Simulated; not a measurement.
## A computed series for Si: alloy series

Start from Si (space group P6_3/mmc, No. 194; a = 3.825 Å, c = 6.325 Å).

The other end (x = 1) is C (space group P6_3/mmc, No. 194): 5.63 Å³/atom, gap 3.05 eV.

C replaces a fraction x of Si; each row is one arrangement (x, atoms in the cell, starting space group or random), fully relaxed.

All numbers come from PBEsol, PAW, 420 eV (no spin-orbit coupling).

Candidates:
(a) x(C) = 0.375, 8 atoms, P3m1
(b) x(C) = 0.25, 8 atoms, P-6m2
(c) x(C) = 0.625, 8 atoms, Pm

Notes on the quantities. mixing energy: energy per atom minus the average of the two ends (Si and C, both in the P6_3/mmc structure above) weighted by x; positive means less stable than the separate ends (to 0.01 eV only: unlike meshes).

Q: Order them by mixing energy, highest first.

A: (c) x(C) = 0.625, 8 atoms, Pm (+0.56 eV/atom), (b) x(C) = 0.25, 8 atoms, P-6m2 (+0.27 eV/atom), (a) x(C) = 0.375, 8 atoms, P3m1 (+0.03 eV/atom)

These are small ordered cells, not random alloys; other orderings at the same x differ. Relaxations can't break the symmetry they start with, and stability was not tested. Whether a small gap is open or closed can change with the level of theory.
